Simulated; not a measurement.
A constructed model of the (111) surface of fcc Ir, a layer of In in place of the second plane (bottom of the slab: a bare face, its two planes held)

These are PBE (plane waves to 420 eV, PAW) values and carry that method's errors.

Model: 6-atom slab, 11.2 Å thick at the start with caps and adatoms (thin: gaps and levels are the slab's own), 16x16x1 mesh, Fermi-Dirac 0.1 eV, dipole correction, 2 atoms held, the rest relaxed; symmetry of the start imposed; no spin, no spin-orbit, no U. In PBE it is, or lies within 0.01 eV a 1x1 cell of, the lowest of the 2 structures of its composition computed so far; subsurface sites and larger cells were not tried.

* **work function of the top face**: 5.38 eV
* **energy released by relaxation**: 0.078 eV
* **cost**: roughly 80 core-seconds
